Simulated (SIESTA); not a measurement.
Input and output of a relaxation of cell and atoms for KCrCl3 (P4mm, 5 atoms in the cell) (SIESTA).

Method of the run: GGA PBEsol, numerical atomic orbitals TZP, PseudoDojo PBEsol standard norm-conserving potentials (rewritten from UPF to PSML) (SIESTA).

```
KCrCl3
1.0
    4.97792     0.00000     0.00000
    0.00000     4.97792     0.00000
    0.00000     0.00000     4.97062
K Cr Cl
1 1 3
Direct
  0.00000   0.00000   0.99676
  0.50000   0.50000   0.48507
  0.50000   0.00000   0.48536
  0.00000   0.50000   0.48536
  0.50000   0.50000   0.98504
```
Moments meant for the start (each program seeds them in its own way; μB, in the order of the atoms K Cr Cl Cl Cl): 0.0 3.0 0.0 0.0 0.0.

Reference input (self-consistent single point, DFT, GGA PBEsol, numerical atomic orbitals TZP, PseudoDojo PBEsol standard norm-conserving potentials (rewritten from UPF to PSML)): XC.functional = GGA; XC.authors = PBEsol; potentials = PseudoDojo PBEsol standard; PAO.BasisSize = TZP; PAO.EnergyShift = 0.01 Ry; MeshCutoff = 300 Ry; kgrid.MonkhorstPack = 5 5 5; OccupationFunction = FD; ElectronicTemperature = 136 meV; Spin = polarized; DM.InitSpin = [1 +0.00, 2 +3.00, 3 +0.00, 4 +0.00, 5 +0.00]; MaxSCFIterations = 150. This run's input differs from it in these lines:

```diff
@@ -53,2 +53,7 @@
 Diag.ParallelOverK           true
+MD.TypeOfRun                 Broyden
+MD.Steps                     40
+MD.MaxForceTol               0.02 eV/Ang
+MD.VariableCell              true
+MD.MaxStressTol              0.05 GPa
 WriteForces                  true
```

The program printed (abridged):

```
        iscf     Eharris(eV)        E_KS(eV)     FreeEng(eV)     dDmax    Ef(eV) dHmax(eV)
   scf:    1    -4493.966121    -4546.004415    -4546.238808  1.409025  0.372625 35.293459
     spin moment: {S} , |S| = {        0.0        0.0    3.14915 }     3.14915
   scf:    2    -4587.064020    -4571.147856    -4571.250816  1.077026 -1.436409 13.633661
     spin moment: {S} , |S| = {        0.0        0.0    3.96225 }     3.96225
   scf:    3    -4576.084370    -4573.943283    -4574.021750  0.236040 -2.770589  6.770308
     spin moment: {S} , |S| = {        0.0        0.0    3.99632 }     3.99632
   [... lines left out ...]
     spin moment: {S} , |S| = {        0.0        0.0    4.00000 }     4.00000
   scf:   12    -4574.850060    -4574.850059    -4574.914014  0.000031 -4.256761  0.001038
     spin moment: {S} , |S| = {        0.0        0.0    4.00000 }     4.00000
   scf:   13    -4574.850055    -4574.850057    -4574.914014  0.000030 -4.256639  0.000388
     spin moment: {S} , |S| = {        0.0        0.0    4.00000 }     4.00000
   scf:   14    -4574.850056    -4574.850057    -4574.914014  0.000006 -4.256635  0.000319
     spin moment: {S} , |S| = {        0.0        0.0    4.00000 }     4.00000
SCF Convergence by DM+H criterion
max |DM_out - DM_in|         :     0.0000056488
max |H_out - H_in|      (eV) :     0.0003186556
SCF cycle converged after 14 iterations

Using DM_out to compute the final energy and forces

siesta: E_KS(eV) =            -4574.8501

siesta: E_KS - E_eggbox =     -4574.8501

siesta: Atomic forces (eV/Ang):
     1    0.000000   -0.000000   -0.023966
     2    0.000000   -0.000000    0.011668
     3   -0.000000   -0.000000    0.002891
     4    0.000000   -0.000000    0.002891
     5   -0.000000   -0.000000    0.022773
   Tot    0.000000   -0.000000    0.016255
   Max    0.023966
   Res    0.009113    sqrt( Sum f_i^2 / 3N )
   Max    0.023966    constrained

Stress tensor Voigt[x,y,z,yz,xz,xy] (kbar):       32.73       32.73       32.48       -0.00       -0.00       -0.00
   [... lines left out ...]
siesta: Pressure (static):        -32.64805359  kBar
siesta: Pressure (total):        -32.64805359  kBar
No target stress found, assuming hydrostatic MD.TargetPressure.
Target stress (kBar)
outcell: Cell volume (Ang**3)        :    113.1881
        iscf     Eharris(eV)        E_KS(eV)     FreeEng(eV)     dDmax    Ef(eV) dHmax(eV)
siesta: Pressure (static):          0.30048313  kBar
siesta: Pressure (total):          0.30048313  kBar
outcell: Cell volume (Ang**3)        :    113.1881
siesta: FreeEng =     -4575.025481
   [... lines left out ...]

              0.003

mulliken: Qtot =       20.000

Mulliken Atomic Populations:
Atom #   charge [q] valence [e]      Sz [e]  Species
     1     0.043306    8.956694   -0.017530  K
     2    -0.439628   14.439628    3.981856  Cr
     3     0.131968    6.868032    0.011771  Cl
     4     0.131968    6.868032    0.011771  Cl
     5     0.132388    6.867612    0.012116  Cl
 Total    -0.000000                3.999984
```

The run converged. 

Summary of the result:
| Item | Result |
|---|---|
| Free energy E − TS | -4575.0255 eV |
| Fermi level (on the code's own zero) | -3.97 eV |
| Pressure | 0.03 GPa |
| Largest force (vector length) | 0.008 eV/Å |
| Size of the cell's spin moment | 4.00 μB |
| Site moments (μB, in the program's spheres or projections) | K -0.02, Cr 3.98, Cl 0.01, Cl 0.01, Cl 0.01 |
| Final cell | a = b = 4.8389 Å, c = 4.8340 Å, α = β = γ = 90.00° |
| Final volume per atom | 22.64 Å³ |
| Relaxation steps | 9 |

The starting cell comes from a database of computed structures (which also holds hypothetical and non-ambient phases and stackings), without a prior relaxation at this level. It is an idealised, nearly cubic perovskite: five atoms leave no room for tilted octahedra or for the alternating Jahn–Teller distortion expected of high-spin Cr²⁺ (d⁴), so the relaxed cell shouldn't be taken for the ground-state structure of KCrCl3. With one magnetic atom in the cell only a parallel order is possible. Values carry the incompleteness of an atom-centred basis.

Cost on one core of a shared machine: roughly 3 min.
